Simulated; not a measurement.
Worked example: self-consistent single point of Cs₂AgBiBr₆ (Fm-3m, 10 atoms in the cell) in the unnamed code.

Level of theory: HSE06, PAW files made with PBE (plane waves; the unnamed code).

```yaml
crystal:
  lattice:
    - [0.00000, 5.77919, 5.77919]
    - [5.77919, 0.00000, 5.77919]
    - [5.77919, 5.77919, 0.00000]
  atoms:
    - { symbol: Cs, position: [0.75000, 0.75000, 0.75000] }
    - { symbol: Cs, position: [0.25000, 0.25000, 0.25000] }
    - { symbol: Ag, position: [0.50000, 0.50000, 0.50000] }
    - { symbol: Bi, position: [0.00000, 0.00000, 0.00000] }
    - { symbol: Br, position: [0.74919, 0.25081, 0.25081] }
    - { symbol: Br, position: [0.25081, 0.74919, 0.74919] }
    - { symbol: Br, position: [0.25081, 0.74919, 0.25081] }
    - { symbol: Br, position: [0.74919, 0.25081, 0.74919] }
    - { symbol: Br, position: [0.25081, 0.25081, 0.74919] }
    - { symbol: Br, position: [0.74919, 0.74919, 0.25081] }
```

Reference input (self-consistent single point, DFT, HSE06, plane waves, PAW files made with PBE): basis.ecutwfc = 30.9 Ry; kpoints.mp_grid.grid = 2 2 2; hamiltonian.xc = hse06; hamiltonian.pseudopotentials = {kind: paw} (the program's default PAW files); scf.occupations.method = fermi_dirac; scf.occupations.width = 0.0037 Ry. This run's input differs from it in these lines:

Unnamed-code input:
```diff
@@ -21,2 +21,3 @@
     grid: [2, 2, 2]
+    shift: [0.5, 0.5, 0.5]
 hamiltonian:
```

Output, abridged:

```
   [... inner SCF lines left out ...]
SCF 1 stopped early in 6 iterations: F = -48042.251162 eV  dr2 = 2.94e-4
Functional: x = pbe(κ = 0.804, μ = 0.2195149727645171) + 0.25 (exact − pbe) at short range (hse, ω = 0.20786987370883472 Å⁻¹), c = pbe(β = 0.06672455060314922); HSE06 as pw.x's `hse` composes it (authors' and Libxc's form: `xc: wpbeh`)
Exchange kernel: α = 0.2500, screened, ω = 0.2079 Å⁻¹, Wigner–Seitz truncation, v(0) = 1029.7504 eV·Å³, q-mesh 2×2×2, nearest image of the exchange supercell L = 16.35 Å, pair-density grid 30×30×30, without the augmentation charges, whose exchange [...]
SCF 2 stopped early in 6 iterations: F = -48070.612189 eV  dr2 = 4.77e-6
hybrid outer 1: dexx = +2.737e-2 eV, tail = 8.38e-5 eV
Exchange kernel: α = 0.2500, screened, ω = 0.2079 Å⁻¹, Wigner–Seitz truncation, v(0) = 1029.7504 eV·Å³, q-mesh 2×2×2, nearest image of the exchange supercell L = 16.35 Å, pair-density grid 30×30×30, without the augmentation charges, whose exchange [...]
SCF 3 converged in 6 iterations: F = -48070.612844 eV  dr2 = 1.10e-9
hybrid outer 2: dexx = +1.370e-6 eV, tail = 5.15e-8 eV, Δε = 4.51e-3 eV (about 1.15e-4 eV left of the loop's levels), ΔF = 3.10e-3 eV/Å (tail 5.77e-4)
hybrid SCF converged: 2 outer / 12 inner (+6 warm-up), last move |dexx| = 1.37e-6 eV, tail = 5.15e-8 eV
Stability not checked (fock_operator)
Free energy (F): -48070.612844 eV
Frozen-core exchange: fock
Internal energy: -48070.612844 eV  (E = F + TS)
E sigma→0 (E₀):  -48070.612844 eV
Fermi energy:    3.866124 eV
--- Forces (eV/Å), atoms counted from 1 ---
  atom   1  Cs     0.00143046     0.00143046     0.00143046
  atom   2  Cs    -0.00143046    -0.00143046    -0.00143046
  atom   3  Ag     0.00000000    -0.00000000    -0.00000000
  atom   4  Bi     0.00000000     0.00000000    -0.00000000
   [... lines left out ...]
  atom  10  Br    -0.02174286    -0.02174286     0.20650921
--- Stress (GPa, compression-positive) ---
       -0.930819      -0.049072      -0.049072
       -0.049072      -0.930819      -0.049072
       -0.049072      -0.049072      -0.930819
  P = ⅓ Tr σ = -0.9308 GPa (-9.308 kbar)
  The stress holds the Pulay correction. Without it, at fixed plane waves, as pw.x and ABINIT print it: P = -0.9555 GPa
```

The run converged, with 18 iterations in all over 3 SCF loops. Against the reference run the free energy falls by 11.9 meV/atom, the pressure goes from -0.78 to -0.93 GPa, the largest force goes from 0.252 to 0.209 eV/Å and the gap on the mesh goes from 2.245 to 3.143 eV.

The starting cell comes from a database of computed structures (which also holds hypothetical and non-ambient phases and stackings), without a prior relaxation at this level. Its lattice was rescaled by a random factor within 2.5 % of one. Spin-orbit coupling is off. The unnamed code's pressure includes its estimate of the finite-basis (Pulay) stress. Another mesh or the band path of this cell gives a smaller gap, so this value is not converged in the mesh.

The mesh has a lower symmetry than the crystal, so small forces and shears that the space group forbids can appear.

Both 2×2×2 meshes are coarse, and they sample different k-points: the differences between the two runs show the sampling error, not a change in the material. The shifted mesh misses the k-points at which the unshifted one finds its band edges, hence the larger gap.

Cost on one core of a shared machine: roughly 2 min.
